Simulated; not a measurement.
A user runs the unnamed code on Mg6VGa (Amm2, 8 atoms in the cell) and asks whether the run is sound. The aim is a self-consistent single point with DFT, PBEsol, plane waves, PAW files made with PBE.

Cell that was meant: a = 4.9366 Å, b = 6.1782 Å, c = 6.1782 Å, α = 60.29°, β = 90.00°, γ = 90.00°.

Part of the input:

Unnamed-code input:
```yaml
    - { symbol: Mg, position: [0.500000, 0.167060, 0.167060] }
    - { symbol: V, position: [0.000000, 0.829010, 0.829010], spin: 2.0 }
    - { symbol: Ga, position: [0.500000, 0.675620, 0.675620] }
basis:
  ecutwfc: 170.0 eV
kpoints:
  mp_grid:
    grid: [5, 4, 4]
```

The program printed (abridged):

```
   [... lines left out ...]
PAW frozen core: Ga, regenerated for the run's functional, and the local potential with it
Initial density: superposition of atomic densities (chi_scale 0.1, normalization cell, long waves kept (reshape's long-wave potential 0.02 eV rms))
Starting moments: Σ|m| = 2 μB on 1 of 8 sites
Initial wavefunctions: pseudopotential atomic-orbital guess
Eigensolver: davidson
Functional: x = pbesol(κ = 0.804, μ = 0.12345679012345678), c = pbesol(β = 0.046)
SCF iter   1: F=—  HF=-18037.660752 eV  |F-HF|=—  |Δ(HF+E_count)|=         —  Δρ=7.03e-2 (↑7.03e-2 ↓4.35e-2)  dr2=1.08e1  dr2_m=1.07e0  M=0.849 μB ∫|m|=1.172 μB  β_m=0.30  ethr=3.10e-3  ⟨swp⟩=6.4  Hψ=6278  notcnv=0
Mixer restart at iter 1: flushing history
all-band conjugate gradients solve this SCF's bands
preconditioner: auto → Kerker (q_TF=auto, 2.451 Å⁻¹)
   [... lines left out ...]
SCF iter  14: F=—  HF=-18025.450607 eV  |F-HF|=—  |Δ(HF+E_count)|=   1.92e-6  S|Δr|=    0.00e0  Δρ=1.93e-5 (↑1.93e-5 ↓4.68e-6)  dr2=1.87e-6  dr2_m=1.07e-7  M=3.069 μB ∫|m|=3.617 μB  β_m=0.88  ethr=1.48e-8  ⟨swp⟩=2.0  Hψ=2096  notcnv=0  defer=97
SCF iter  15: F=-18025.450607 eV  HF=-18025.450607 eV  |F-HF|=1.96e-8  |Δ(HF+E_count)|=   8.51e-8  S|Δr|=    0.00e0  Δρ=2.61e-6 (↑2.61e-6 ↓6.34e-7)  dr2=2.48e-8  dr2_m=2.58e-9  M=3.069 μB ∫|m|=3.617 μB  ethr=1.16e-10  ⟨swp⟩=7.7  Hψ=6540  notcnv=0
SCF 1 converged in 15 iterations: F = -18025.450607 eV  dr2 = 2.48e-8
Stability not checked (fill_not_monotonic)
Magnetization: 3.0686 μB (44.5343 up, 41.4657 down)
Absolute magnetization: 3.6155 μB (∫|ρ↑−ρ↓|, with the PAW one-centre terms)
Spin contamination: 0.3148 ħ² per cell (⟨S²⟩ above its minimum at these occupations)
Per-site moments (μB) at R_I (Å): [(-0.012722294290840843, 1.2488404497791934), (-0.012722294290841506, 1.2488404497791934), (-0.016017062464689747, 1.2566609674709504), (0.018581103088857104, 1.2159347038638457), (0.018581103088857652, [...]
   [... lines left out ...]
Free energy (F): -18025.450607 eV
Fermi energy:    7.035241 eV
   [... lines left out ...]
  atom   8  Ga     0.00000000     0.00000000     1.10476845
--- Stress (GPa, compression-positive) ---
       -3.528146      -0.000000      -0.000000
       -0.000000      -0.655759      -0.000000
       -0.000000      -0.000000      -3.154207
  P = ⅓ Tr σ = -2.4460 GPa (-24.460 kbar)
  The stress holds the Pulay correction. Without it, at fixed plane waves, as pw.x and ABINIT print it: P = -307.9431 GPa
```

Q: Is anything amiss in this input, and did it matter?

A: The run is not sound. The fault is a basis or grid far too coarse for these potentials. The error of an incomplete plane-wave basis or grid does not cancel at such settings. To fix it, restore the cutoff that the potentials need and check convergence. The run converged in 15 iterations without an error; against the sound input the free energy goes up by 9.29 eV/atom, the pressure goes from -1.35 to -2.45 GPa, the largest force goes from 0.194 to 1.105 eV/Å and the size of the net moment moves little (0.36 to 0.38 μB/atom). At a fixed set of plane waves, without the program's Pulay estimate, the pressure is -307.94 GPa against -1.36 GPa.

An input that runs soundly differs in these lines (not the only fix; some lines may just follow from the change or write a value another way):
```diff
-basis:
-  ecutwfc: 170.0 eV
```

With that input, the run converged in 14 iterations: free energy E − TS (on the zero of these files) -18099.7537 eV; Fermi level (on the code's own zero) 7.15 eV; pressure -1.35 GPa; largest force (vector length) 0.194 eV/Å; size of the cell's spin moment 2.88 μB (DFT, PBEsol, plane waves, PAW files made with PBE).

On the sound input: the starting cell comes from a database of computed structures (which also holds hypothetical and non-ambient phases and stackings), without a prior relaxation at this level. With one magnetic atom in the cell only a parallel order is possible. The unnamed code's pressure includes its estimate of the finite-basis (Pulay) stress.
